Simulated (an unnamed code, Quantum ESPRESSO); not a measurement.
A Quantum ESPRESSO input for a self-consistent single point of CdF₂ (P1, 3 atoms in the cell) (DFT, PBE, plane waves, SSSP 1.1.2 efficiency (PBE) pseudopotentials):

```fortran
&control
   calculation = 'scf'
   prefix = 'scf'
   outdir = './tmp/'
   pseudo_dir = './'
   tprnfor = .true.
   tstress = .true.
/
&system
   ibrav = 0
   nat = 3
   ntyp = 2
   ecutwfc = 45
   ecutrho = 360
   occupations = 'smearing'
   smearing = 'fd'
   degauss = 0.0036749
/
&electrons
   conv_thr = 1.0d-9
/
ATOMIC_SPECIES
Cd   112.4140  Cd.pbe-dn-rrkjus_psl.0.3.1.UPF
F     18.9984  f_pbe_v1.4.uspp.F.UPF
ATOMIC_POSITIONS angstrom
Cd   -0.01270693   -0.01035688    0.02868019
F     1.33386869    1.31797089    1.33977883
F     4.06884363    4.08238869    4.02154368
K_POINTS automatic
7 7 7  0 0 0
CELL_PARAMETERS angstrom
   0.00000000     2.69500000     2.69500000
   2.69500000     0.00000000     2.69500000
   2.69500000     2.69500000     0.00000000
```

Task: Give the unnamed-code input for the same structure, mesh, smearing and functional.

Result: This is the input that was run; spellings and numerical settings could be chosen otherwise.

Unnamed-code input:
```yaml
# CdF2
crystal:
  lattice:
    - [0.00000000, 2.69500000, 2.69500000]
    - [2.69500000, 0.00000000, 2.69500000]
    - [2.69500000, 2.69500000, 0.00000000]
  atoms:
    - { symbol: Cd, position: [0.00575700, 0.00488500, -0.00960000] }
    - { symbol: F, position: [0.24561800, 0.25151700, 0.24342500] }
    - { symbol: F, position: [0.74862500, 0.74359900, 0.76617600] }
basis:
  ecutwfc: 420.0 eV
kpoints:
  mp_grid: { grid: [7, 7, 7] }
hamiltonian:
  xc: pbe
  pseudopotentials: { kind: paw }
scf:
  occupations: { method: fermi_dirac, width: 0.05 eV }
output:
  forces: true
  eigenvalues: true
  stress: true
```

Basis settings and potentials, where a program has them, do not carry over. This input uses DFT, PBE, plane waves, default PAW files.

The starting cell has typed, rounded lattice constants, without a prior relaxation at this level. For this run, on top of that: atoms moved at random.
